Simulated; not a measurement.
Response to strain in Al

The reference is Al in the fcc (Cu type) structure (space group Fm-3m, No. 225; relaxed with 0.1 eV smearing).

```xyz
1
Lattice="0.0000 2.0206 2.0206 2.0206 0.0000 2.0206 2.0206 2.0206 0.0000" Properties=species:S:1:pos:R:3 pbc="T T T"
Al     0.0000     0.0000     0.0000
```

Cartesian axes are those of the cell as printed.

Strains are applied to the cell and any free atomic positions relax; under biaxial strain the out-of-plane vector relaxes too.

Method: PBE, PAW, cutoff 420 eV, without spin-orbit coupling.

| biaxial strain, plane normal [111], relaxed out of plane (%) | out-of-plane strain (%) |
|---|---|
| -2.5 | 2.39 |
| -2.08 | 2.04 |
| -1.67 | 1.68 |
| -1.25 | 1.29 |
| -0.83 | 0.86 |
| -0.42 | ? |
| 0 | 0.00 |

Q: Fit ε⊥ = −νε + γε² (strains in %) to the rows shown and predict the withheld row.

A: Least squares on the printed values gives ν = 1.10 (the biaxial Poisson response) and γ = -0.056 (largest residual 0.01 %); this predicts 0.45 %, and the run gives 0.43 %, 0.02 lower.

Whether these cells are dynamically stable was not tested.
